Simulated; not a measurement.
Results of PBE-D3(BJ) (plane waves, PAW) for CsCl-type BaTe (model structure).

Run with plane-wave cutoff 500 eV, 10×10×10 k mesh, Fermi–Dirac smearing 0.05 eV, scalar-relativistic PAW data made under PBE.

Cell (relaxed at this level):

```xyz
2
Lattice="4.1776 0.0000 0.0000 0.0000 4.1776 0.0000 0.0000 0.0000 4.1776" Properties=species:S:1:pos:R:3 pbc="T T T"
Ba     0.0000     0.0000     0.0000
Te     2.0888     2.0888     2.0888
```

### Question
What does this level give for the band gap?

### Answer

- band gap = 0.75 eV (on the SCF k mesh)

Note: the relaxation could raise the start's symmetry but not lower it, so the cell can be a saddle point.

Spin–orbit coupling is not included; with these elements it can move the gap by several tenths of an eV or more.

The computed numbers hold no vibrational or temperature effects.

Cost on a shared machine: roughly 14 core-seconds.

A model structure was made by putting elements into a prototype or built by hand; it is no filed structure, need not be a known phase, and can be a saddle point held by its symmetry.
